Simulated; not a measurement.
Worked example: self-consistent single point of the (001) slab of VO2 (cut from a parent of space group no. 136; 18 atoms in the cell) in the unnamed code.

Computed with LDA (PW92), PAW files made with PBE (plane waves; the unnamed code).

This input was run:

Unnamed-code input:
```yaml
# VO2
crystal:
  lattice:
    - [4.412549, 0.000000, 0.000000]
    - [0.000000, 4.412549, 0.000000]
    - [0.000000, 0.000000, 10.611185]
  atoms:
    - { symbol: V, position: [0.000000, 0.000000, 0.284822], spin: 2.0 }
    - { symbol: V, position: [0.500000, 0.500000, 0.141360], spin: 2.0 }
    - { symbol: V, position: [0.000000, 0.000000, 0.571725], spin: 2.0 }
    - { symbol: V, position: [0.500000, 0.500000, 0.428275], spin: 2.0 }
    - { symbol: V, position: [0.000000, 0.000000, 0.858640], spin: 2.0 }
    - { symbol: V, position: [0.500000, 0.500000, 0.715178], spin: 2.0 }
    - { symbol: O, position: [0.299640, 0.299640, 0.284822] }
    - { symbol: O, position: [0.700360, 0.700360, 0.284822] }
    - { symbol: O, position: [0.200360, 0.799640, 0.141360] }
    - { symbol: O, position: [0.799640, 0.200360, 0.141360] }
    - { symbol: O, position: [0.299640, 0.299640, 0.571725] }
    - { symbol: O, position: [0.700360, 0.700360, 0.571725] }
    - { symbol: O, position: [0.200360, 0.799640, 0.428275] }
    - { symbol: O, position: [0.799640, 0.200360, 0.428275] }
    - { symbol: O, position: [0.299640, 0.299640, 0.858640] }
    - { symbol: O, position: [0.700360, 0.700360, 0.858640] }
    - { symbol: O, position: [0.200360, 0.799640, 0.715178] }
    - { symbol: O, position: [0.799640, 0.200360, 0.715178] }
basis:
  ecutwfc: 420.0
kpoints:
  mp_grid:
    grid: [5, 5, 1]
hamiltonian:
  xc: lda
  pseudopotentials:
    paw: { folder: ./paw }
    kind: paw
magnetization:
  spin_polarized: true
scf:
  occupations:
    method: cold
    width: 0.272
output:
  forces: true
  eigenvalues: true
  stress: true
```

Output, abridged:

```
SCF iter   1: F=—  HF=-23835.731866 eV  |F-HF|=—  |Δ(HF+E_count)|=         —  Δρ=5.09e-2 (↑4.57e-2 ↓5.09e-2)  dr2=7.00e0  dr2_m=3.00e0  M=5.993 μB ∫|m|=7.452 μB  β_m=0.30  ethr=3.10e-3  ⟨swp⟩=5.0  Hψ=3706  notcnv=0
Mixer restart at iter 1: flushing history
all-band conjugate gradients solve this SCF's bands
preconditioner: auto → Kerker (q_TF=auto, 2.587 Å⁻¹)
spin=Collinear: Kerker preconditioning applied to the charge; magnetization (m = ρ↑ − ρ↓) channel mixes plain (no charge-response kernel on spin).
   [... lines left out ...]
SCF iter  25: F=—  HF=-23832.591216 eV  |F-HF|=—  |Δ(HF+E_count)|=   1.34e-7  S|Δr|=    0.00e0  Δρ=6.22e-6 (↑6.22e-6 ↓2.06e-6)  dr2=1.77e-7  dr2_m=1.45e-8  M=5.996 μB ∫|m|=7.609 μB  β_m=0.47  ethr=3.21e-10  ⟨swp⟩=2.0  Hψ=1551  notcnv=0  defer=81
SCF iter  26: F=-23832.591216 eV  HF=-23832.591216 eV  |F-HF|=1.91e-8  |Δ(HF+E_count)|=  5.31e-10  S|Δr|=    0.00e0  Δρ=1.95e-6 (↑1.95e-6 ↓8.60e-7)  dr2=2.78e-8  dr2_m=1.51e-9  M=5.996 μB ∫|m|=7.609 μB  ethr=6.67e-11  ⟨swp⟩=8.7  Hψ=3356  notcnv=0
SCF 1 converged in 26 iterations: F = -23832.591216 eV  dr2 = 2.78e-8
Stability not checked (fill_not_monotonic)
Magnetization: 5.9958 μB (77.9979 up, 72.0021 down)
Absolute magnetization: 7.6088 μB (∫|ρ↑−ρ↓|, with the PAW one-centre terms)
Spin contamination: 0.1162 ħ² per cell (⟨S²⟩ above its minimum at these occupations)
   [... lines left out ...]
Free energy (F): -23832.591216 eV
Internal energy: -23832.542520 eV  (E = F + TS)
   [... lines left out ...]
Fermi energy:    8.379905 eV
   [... lines left out ...]
  atom  18  O      0.52148594    -0.52148594     0.19601553
--- Stress (GPa, compression-positive) ---
      -12.756941       0.000000       0.000000
        0.000000     -12.756941       0.000000
        0.000000       0.000000     -30.328491
  P = ⅓ Tr σ = -18.6141 GPa (-186.141 kbar)
  The stress holds the Pulay correction. Without it, at fixed plane waves, as pw.x and ABINIT print it: P = -19.3577 GPa
```

The run converged in 26 iterations. 

The starting cell comes from a database of computed structures (which also holds hypothetical and non-ambient phases and stackings), without a prior relaxation at this level. The slab is cut from that crystal, and its faces are unrelaxed. Only 3 Å of vacuum parts it from its periodic images, so they interact, and the energy, forces and stress are not those of an isolated slab. Its lattice was rescaled in the plane by a random factor within 2.5 % of one. The magnetic order is the one reached from the typed start; others were not searched systematically. Forces in this geometry exceed 1 eV/Å.

These are the values that this program gave, and no reference: magnetic slabs can end in a higher state.

Cost on one core of a shared machine: roughly 60 s.
